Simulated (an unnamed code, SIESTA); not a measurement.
An unnamed-code input for a self-consistent single point of W (Im-3m, 1 atom in the cell) (DFT, PBE, plane waves, PAW files):

Unnamed-code input:
```yaml
# W
crystal:
  lattice:
    - [-1.553457, 1.553457, 1.553457]
    - [1.553457, -1.553457, 1.553457]
    - [1.553457, 1.553457, -1.553457]
  atoms:
    - { symbol: W, position: [0.000000, 0.000000, 0.000000] }
kpoints:
  mp_grid: { grid: [19, 19, 19] }
hamiltonian:
  xc: pbe
  pseudopotentials: { paw: { folder: ./paw }, kind: paw }
scf:
  occupations: { method: fermi_dirac, width: 0.136 }
output:
  forces: true
  eigenvalues: true
  stress: true
```

Task: Give the SIESTA input for the same structure, mesh, smearing and functional.

Result: This is the input that was run; spellings and numerical settings could be chosen otherwise.

```
# files in the folder: W.psml (PseudoDojo PBE standard)
SystemName  W
SystemLabel W

NumberOfAtoms                1
NumberOfSpecies              1
%block ChemicalSpeciesLabel
  1 74 W
%endblock ChemicalSpeciesLabel
LatticeConstant              1.0 Bohr
%block LatticeVectors
    -2.935608276    2.935608276    2.935608276
     2.935608276   -2.935608276    2.935608276
     2.935608276    2.935608276   -2.935608276
%endblock LatticeVectors
AtomicCoordinatesFormat      Bohr
%block AtomicCoordinatesAndAtomicSpecies
     0.000000000    0.000000000    0.000000000  1
%endblock AtomicCoordinatesAndAtomicSpecies

XC.functional                GGA
XC.authors                   PBE
PAO.BasisSize                TZP
PAO.EnergyShift              0.01 Ry
MeshCutoff                   400 Ry
%block kgrid.MonkhorstPack
   19   0   0  0.0
    0  19   0  0.0
    0   0  19  0.0
%endblock kgrid.MonkhorstPack
OccupationFunction           FD
ElectronicTemperature        136.0 meV

MaxSCFIterations             150
SCF.Mixer.Method             Pulay
SCF.Mixer.Weight             0.25
SCF.Mixer.History            6
SCF.DM.Tolerance             1.0E-04
Diag.ParallelOverK           true
WriteForces                  true
Charge.Mulliken              end
```

Basis settings and potentials, where a program has them, do not carry over. This input uses DFT, GGA PBE, numerical atomic orbitals TZP, PseudoDojo PBE standard norm-conserving potentials (rewritten from UPF to PSML). Both were run: pressure 25.76 GPa in the unnamed code and 24.36 in SIESTA. The unnamed code's pressure is the one without its finite-basis correction.

On SIESTA: the starting cell comes from a database of computed structures (which also holds hypothetical and non-ambient phases and stackings), without a prior relaxation at this level. For this run, on top of that: lattice scaled by 0.98. Spin polarisation is off. Values carry the incompleteness of an atom-centred basis. With a pressure of about 24 GPa the cell is away from its equilibrium volume at this level.

On the unnamed code: the starting cell comes from a database of computed structures (which also holds hypothetical and non-ambient phases and stackings), without a prior relaxation at this level. For this run, on top of that: lattice scaled by 0.98. Spin polarisation is off. With a pressure of about 26 GPa the cell is away from its equilibrium volume at this level.
